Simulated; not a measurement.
NaCl(110) slab, cut from rock-salt NaCl: Na24Cl24, 6 atomic planes, area 94 Å², cell height 22.2 Å with vacuum; both faces free, started from the bulk cut, in-plane cell fixed at 1.014 times the relaxed lattice. Method: PBE (plane waves, PAW). Mean temperature 311 K, 10.0 ps sampled after 5.3 ps of Langevin dynamics; k-points: 2x2x1 mesh shifted by half a step in the plane; no spin polarisation or spin-orbit coupling. So thin a slab has no true bulk in its middle, and the cell admits only reconstructions that fit it.

A denser in-plane k-mesh moves the forces of one frame by 0.00 eV/Å rms. Bonds are counted up to Cl-Na 3.49 Å; heights count from the centre of mass.

```tsv
plane (from the bottom)	atoms	start height (Å)	mean height (Å)	spread of site heights (Å)	rms motion, normal (Å)	rms motion, in plane (Å)	in-plane shift from the start (Å)	coordination
1	Cl4Na4	-5.10	-5.00	0.11	0.16	0.19	0.02	4.0
2	Cl4Na4	-3.06	-3.14	0.07	0.15	0.15	0.01	6.0
3	Cl4Na4	-1.02	-1.00	0.04	0.15	0.15	0.01	6.0
4	Cl4Na4	1.02	1.00	0.04	0.15	0.15	0.01	6.0
5	Cl4Na4	3.06	3.14	0.07	0.16	0.15	0.01	6.0
6	Cl4Na4	5.10	5.00	0.11	0.17	0.19	0.02	4.0
```

The two faces are equivalent, so planes 5 and 6 mirror planes 2 and 1. On both sides the outermost plane moves inward and the one below it outward.
